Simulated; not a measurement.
The parent structure is a 12-atom supercell of CrO₂ in the rutile structure (space group P4_2/mnm, No. 136; a = 4.445 Å, c = 2.921 Å; ferromagnetic) at its relaxed geometry.

Level of theory: DFT with PBE, PAW potentials and a 420 eV plane-wave cutoff, no spin-orbit coupling.

Base values:

| Property | Value |
|---|---|
| Pressure | 0.0 GPa |

It is then changed as follows: one Cr atom is replaced by B, atoms relaxed at fixed cell, starting from a slightly rattled geometry.

Tabulated Pauling electronegativity and covalent radius: Cr 1.66, 1.39 Å; B 2.04, 0.84 Å.

What does the calculation give for the largest displacement of a host atom from its site in the perfect cell after the change?

The largest displacement of a host atom from its site in the perfect cell is 0.35 Å.

Predict the new shift of the substituted atom off its lattice site.

The shift of the substituted atom off its lattice site comes out as 0.93 Å.

What happens to the pressure?

The pressure goes from zero to -0.8 GPa.

The cell is small, so the values are those of an ordered compound at a high defect concentration; dilute-limit values will differ. No Hubbard U is applied and the magnetic state is the run's own (Cr3BO8 magnetic; CrO2 ferromagnetic); small cells can't hold the antiferromagnetic order that many such compounds have, so gaps and moments can be off. The defect cell is spin-polarised and ends with 5.0 μB.
